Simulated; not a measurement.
Formation energies of neutral defects against the elements (graphite for carbon, diatomic gases, S8), in NbAs (I4_1md) (eV), each at one geometry relaxed with PBE and evaluated with PBE, r2SCAN. Details: 72-site cell; 4×4×3 shifted k-points; finite-size errors of tenths of an eV; the relaxation kept the symmetry of the starting site; flagged in the runs: for some of the defects a host that isn't quite at rest in this cell. The rows are drawn at random from this host's settled ones; left out are rows whose spin state changes with the functional.

| defect | x: PBE (eV) | y: r2SCAN (eV) |
|---|---|---|
| O on the As site | 0.08 | 0.08 |
| Nb vacancy | 3.43 | 3.75 |
| Nb on the As site | 4.02 | 4.22 |
| As vacancy | 4.10 | 4.45 |
| As on the Nb site | 3.66 | ? |

Question: Fit a straight line to the 4 complete rows and predict the last.

Answer: Means: x = 2.907, y = 3.125; Sxx = 10.9275, Sxy = 11.7345. Slope 11.7345 / 10.9275 = 1.07, intercept 3.125 − 1.07 × 2.907 = 0.01 eV; the rows scatter by 0.09 eV about the line, and R² = 1.00. Prediction: 0.01 + 1.07 × 3.66 = 3.93 eV. The calculation gave 4.04 eV, 0.11 eV above the line, within twice its scatter.
